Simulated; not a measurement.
## Cu on the 1x1 (101) surface of anatase TiO2 (cut with top plane O), one in a 2x1 cell, started at the site 'bridge O-O-O (span 3.8 Å)'

Host crystal: anatase TiO2, with a band gap (PBE, scalar-relativistic without spin-orbit coupling).

These are PBE (plane waves to 420 eV, PAW) values and carry that method's errors.

Set-up: 37 atoms, 9.4 Å thick at the start under the adsorbate (thin: gaps and levels are the slab's own); mesh 3x4x1; 0.01 eV smearing; dipole correction on; 14 atoms held, the rest relaxed; no symmetry held; spin-polarised, ending with about 0.4 μB a cell, a value that depends on the mesh; orders that need a larger cell were not tried, no spin-orbit, no U, no dispersion correction. The slab shows no gap over 0.04 eV on its mesh. At the end it is bonded to 2 O, with two more O atoms farther off and every Ti beyond those. In PBE it is, or lies within 0.03 eV of, the lowest of the starts that converged.

| Property | Result |
|---|---|
| adsorption energy against an atom of fcc Cu | 1.74 eV |
| work function of the top face | 3.74 eV |
| change of the step from the bottom to the top vacuum level, against the clean slab | -1.08 eV |
| energy released by relaxation | 0.75 eV |
| height of the binding atom over the mean of the host atoms within 0.3 Å of the top one | 0.413 Å |
| nearest host atoms of the binding atom | O at 1.87 Å, O at 1.88 Å, O at 2.47 Å |
| largest move of a host atom | 0.14 Å |
| cost | about 90 core-minutes (a rough figure) |

A negative adsorption energy means that the adsorbate is more stable on the surface than in its reference.
